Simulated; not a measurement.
Electronic density of states of amorphous In$_{24}$O$_{36}$H$_{2}$, density 6.43 g/cm³, on a 2×2×2 Γ-centred mesh with a Gaussian width of 0.1 eV; energies count from the Fermi level. Cell and mesh are small, so fine structure isn't converged. The separate peaks between -2 and about 1 eV come from the few k-points that sample the steep bottom of the conduction band, and the empty stretches between them are no real gaps. Computed with PBE, scalar-relativistic without spin-orbit coupling (plane waves to 420 eV, PAW). Sampling: a 2×2×2 Γ-centred mesh; Fermi-Dirac width 0.02 eV; no spin polarisation. The usual formal charges leave 2 electrons over, so the level spacing at the Fermi energy parts defect or band states and needn't be the band gap. The spare electrons fill the bottom of the conduction band, and the levels at the Fermi energy are partly filled.

It comes from a melt-quench run on a machine-learned potential (CHGNet), relaxed afterwards by DFT. O atoms were pushed apart under 1.9 Å during the dynamics, to hinder bonds among them. The hot cell started wider than the set density and was brought back towards it in steps. It is the lowest in DFT energy of 2 quenches. It is a model cell: composition and starting density were chosen by hand, and all elements were melted together. No dispersion term was used. Its density started from a set value of 6.43 and ended at 6.43 g/cm³. The quench (nominally 460 K/ps over its main leg) was far faster than any real one, so the model tends to hold more defects than a real film. A cell of this size samples the disorder only roughly. The volume was held where the preparation left it, at a PBE pressure of 1.4 GPa. Stress components on the final sampling reach 2.5 GPa.

(E - EF (eV), states/(eV atom)): (-12.00, 0.00); (-11.90, 0.00); (-11.80, 0.00); (-11.70, 0.00); (-11.60, 0.00); (-11.50, 0.00); (-11.40, 0.00); (-11.30, 0.00); (-11.20, 0.00); (-11.10, 0.00); (-11.00, 0.00); (-10.90, 0.00); (-10.80, 0.00); (-10.70, 0.00); (-10.60, 0.00); (-10.50, 0.00); (-10.40, 0.00); (-10.30, 0.00); (-10.20, 0.00); (-10.10, 0.00); (-10.00, 0.00); (-9.90, 0.00); (-9.80, 0.00); (-9.70, 0.00); (-9.60, 0.00); (-9.50, 0.00); (-9.40, 0.00); (-9.30, 0.00); (-9.20, 0.00); (-9.10, 0.00); (-9.00, 0.00); (-8.90, 0.00); (-8.80, 0.00); (-8.70, 0.00); (-8.60, 0.00); (-8.50, 0.00); (-8.40, 0.01); (-8.30, 0.10); (-8.20, 0.18); (-8.10, 0.17); (-8.00, 0.15); (-7.90, 0.04); (-7.80, 0.06); (-7.70, 0.16); (-7.60, 0.26); (-7.50, 0.35); (-7.40, 0.46); (-7.30, 0.55); (-7.20, 0.56); (-7.10, 0.53); (-7.00, 0.52); (-6.90, 0.46); (-6.80, 0.42); (-6.70, 0.44); (-6.60, 0.44); (-6.50, 0.36); (-6.40, 0.31); (-6.30, 0.31); (-6.20, 0.28); (-6.10, 0.23); (-6.00, 0.20); (-5.90, 0.33); (-5.80, 0.42); (-5.70, 0.48); (-5.60, 0.54); (-5.50, 0.59); (-5.40, 0.60); (-5.30, 0.62); (-5.20, 0.58); (-5.10, 0.58); (-5.00, 0.62); (-4.90, 0.65); (-4.80, 0.67); (-4.70, 0.67); (-4.60, 0.67); (-4.50, 0.63); (-4.40, 0.63); (-4.30, 0.69); (-4.20, 0.73); (-4.10, 0.81); (-4.00, 0.82); (-3.90, 0.80); (-3.80, 0.77); (-3.70, 0.77); (-3.60, 0.80); (-3.50, 0.82); (-3.40, 0.87); (-3.30, 0.91); (-3.20, 1.00); (-3.10, 1.05); (-3.00, 1.07); (-2.90, 1.13); (-2.80, 1.07); (-2.70, 0.98); (-2.60, 0.90); (-2.50, 0.75); (-2.40, 0.67); (-2.30, 0.44); (-2.20, 0.11); (-2.10, 0.01); (-2.00, 0.01); (-1.90, 0.02); (-1.80, 0.01); (-1.70, 0.00); (-1.60, 0.00); (-1.50, 0.00); (-1.40, 0.00); (-1.30, 0.00); (-1.20, 0.00); (-1.10, 0.00); (-1.00, 0.00); (-0.90, 0.00); (-0.80, 0.00); (-0.70, 0.03); (-0.60, 0.08); (-0.50, 0.09); (-0.40, 0.03); (-0.30, 0.00); (-0.20, 0.00); (-0.10, 0.02); (0.00, 0.08); (0.10, 0.10); (0.20, 0.12); (0.30, 0.12); (0.40, 0.06); (0.50, 0.05); (0.60, 0.06); (0.70, 0.05); (0.80, 0.05); (0.90, 0.07); (1.00, 0.11); (1.10, 0.12); (1.20, 0.08); (1.30, 0.14); (1.40, 0.17); (1.50, 0.17); (1.60, 0.22); (1.70, 0.26); (1.80, 0.29); (1.90, 0.26); (2.00, 0.21); (2.10, 0.18); (2.20, 0.21); (2.30, 0.23); (2.40, 0.29); (2.50, 0.30); (2.60, 0.37); (2.70, 0.42); (2.80, 0.45); (2.90, 0.42); (3.00, 0.36); (3.10, 0.35); (3.20, 0.37); (3.30, 0.35); (3.40, 0.31); (3.50, 0.24); (3.60, 0.14); (3.70, 0.14); (3.80, 0.11); (3.90, 0.10); (4.00, 0.16); (4.10, 0.28); (4.20, 0.32); (4.30, 0.25); (4.40, 0.26); (4.50, 0.27); (4.60, 0.26); (4.70, 0.26); (4.80, 0.32); (4.90, 0.32); (5.00, 0.29); (5.10, 0.30); (5.20, 0.32); (5.30, 0.31); (5.40, 0.33); (5.50, 0.30); (5.60, 0.30)
